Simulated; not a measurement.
# AlN-ML (1×1) on WS2 (1×1), started at antiparallel, no shift (WS2 trigonal-prismatic (1H); facing Al atop S, held by symmetry; AlN-ML a predicted or substrate-bound sheet, here free; layers strained to one cell)

Levels used, each named beside its values: PBE+D3(BJ) (plane waves to 420 eV, PAW); PBE+D3(BJ) with spin-orbit coupling (plane waves to 420 eV, PAW); HSE06 (plane waves to 420 eV, PAW). Geometries and values that name no level are of the first. Values not marked SOC have no spin–orbit coupling. Its k-point mesh 12×12×1, Fermi–Dirac width 0.01 eV. HSE06 ran on meshes of its own (9×9×1); its edges and gaps are taken over the mesh and over extra points off it, mostly where PBE has its edges. A dipole correction is on.

gap between facing atomic planes: 2.85 Å
step of the vacuum level across the stack (top less bottom): +0.43 eV
in-plane strain of AlN-ML against the same sheet relaxed alone: +1.2 %
interaction energy of the frozen layers: -36.4 meV/Å²
interaction energy without the D3 term at this geometry: -1.9 meV/Å²
PBE gap over the mesh and listed points off it: 1.35 eV, direct
valence and conduction edges under the vacuum level of the lower face: 5.13 and 3.79 eV
HSE06 gap at the same geometry: 1.95 eV
PBE+SOC gap at the same geometry: 1.31 eV
valence and conduction offsets, upper less lower, from the shift of the potential inside the sheets: +0.63 and +1.51 eV
pair of offsets from the separate layers' vacuum levels: +0.52 and +1.40 eV
alignment: type II (staggered)

```xyz
5
Lattice="3.1594 0.0000 0.0000 -1.5797 2.7361 0.0000 0.0000 0.0000 24.4900" Properties=species:S:1:pos:R:3 pbc="T T T"
S      1.5797     0.9120     9.1854
W      0.0000     1.8241    10.7607
S      1.5797     0.9120    12.3357
Al     1.5797     0.9120    15.1830
N      0.0000     1.8241    15.2252
```
